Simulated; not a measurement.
Symmetric slabs, relaxed from ideal cuts in 1x1 cells, of oxides: surface energy (J/m²) by functional, in the program (plane waves, PAW). All structures are PBE's; the other columns are single points with references at the same level. No spin-orbit coupling, Hubbard U or dispersion. HSE06 ran on coarser k-meshes, so part of its shift is the mesh's. The rutile TiO2 (110) slab has four layers; this face's surface energy swings between odd and even layer counts, so its values are not those of a thick slab. A star marks a polymorph or high-symmetry phase that is not the 0 K ground state.

| system | PBE | LDA | PBEsol | RPBE | r2SCAN | HSE06 |
|---|---|---|---|---|---|---|
| tetragonal HfO2* (001) (cut with O on top), ideal cut with outer spacing 1.02 Å | 1.10 | 1.68 | 1.40 | 0.79 | 1.45 | 1.34 |
| rutile SnO2 (101) (cut with 2 O on top), ideal cut with outer spacing 0.82 Å | 1.38 | 1.82 | … | 1.17 | 1.77 | 1.67 |
| rutile TiO2 (001) (cut with 2 O + Ti on top), ideal cut with outer spacing 1.48 Å | 1.29 | 1.77 | 1.52 | 1.03 | 1.64 | 1.56 |
| tetragonal HfO2* (100) (cut with Hf + 2 O on top), ideal cut with outer spacing 1.80 Å | 1.22 | 1.66 | 1.43 | 0.97 | 1.56 | 1.42 |
| anatase TiO2* (001) (cut with O on top), ideal cut with outer spacing 0.42 Å | 1.04 | 1.44 | … | 0.83 | 1.31 | 1.28 |
| corundum (10-10) (cut with 4 Al + 6 O on top), ideal cut with outer spacing 0.11 Å | 2.01 | 2.55 | 2.31 | 1.74 | 2.37 | 2.22 |
| alpha cristobalite* (100) (cut with O on top), ideal cut with outer spacing 0.57 Å | 1.90 | 2.13 | 1.99 | 1.80 | 2.11 | 2.09 |
| monoclinic ZrO2 (001) (cut with Zr on top), ideal cut with outer spacing 0.32 Å | 1.97 | 2.30 | 2.11 | 1.76 | 2.29 | 2.15 |
| rutile TiO2 (110) (cut with O on top), ideal cut with outer spacing 1.28 Å | 0.33 | 0.80 | … | 0.08 | 0.63 | … |
| monoclinic ZrO2 (11-1) (cut with O on top), ideal cut with outer spacing 0.39 Å | 0.92 | 1.32 | 1.12 | 0.72 | 1.18 | 1.09 |
| ceria (111) (cut with O on top), ideal cut with outer spacing 0.79 Å | 0.67 | … | 0.87 | 0.47 | 0.89 | 0.86 |
| hexagonal La2O3 (0001) (cut with O on top), ideal cut with outer spacing 0.66 Å | 0.64 | … | 0.80 | 0.46 | 0.81 | 0.74 |

Problem. Some entries are withheld; supply them.

Solution. 
- rutile SnO2 (101) (cut with 2 O on top), ideal cut with outer spacing 0.82 Å, PBEsol: 1.59
- anatase TiO2* (001) (cut with O on top), ideal cut with outer spacing 0.42 Å, PBEsol: 1.23
- rutile TiO2 (110) (cut with O on top), ideal cut with outer spacing 1.28 Å, PBEsol: 0.55
- rutile TiO2 (110) (cut with O on top), ideal cut with outer spacing 1.28 Å, HSE06: 0.50
- ceria (111) (cut with O on top), ideal cut with outer spacing 0.79 Å, LDA: 1.06
- hexagonal La2O3 (0001) (cut with O on top), ideal cut with outer spacing 0.66 Å, LDA: 0.97

The rows are a random draw from the class, without slabs that broke up. The monoclinic ZrO2 (001) slab is an alternative cut of that face, ended on Zr; another cut may lie lower, so its values should not be read as the surface energy of the most stable (001) face. Mean shift from PBE over these rows: LDA 0.42 J/m² (from 0.23 to 0.58, 12 rows); PBEsol 0.20 J/m² (from 0.09 to 0.31, 12 rows); RPBE -0.22 J/m² (from -0.31 to -0.10, 12 rows); r2SCAN 0.30 J/m² (from 0.17 to 0.39, 12 rows); HSE06 0.21 J/m² (from 0.10 to 0.29, 12 rows).

The program is an electronic-structure code.
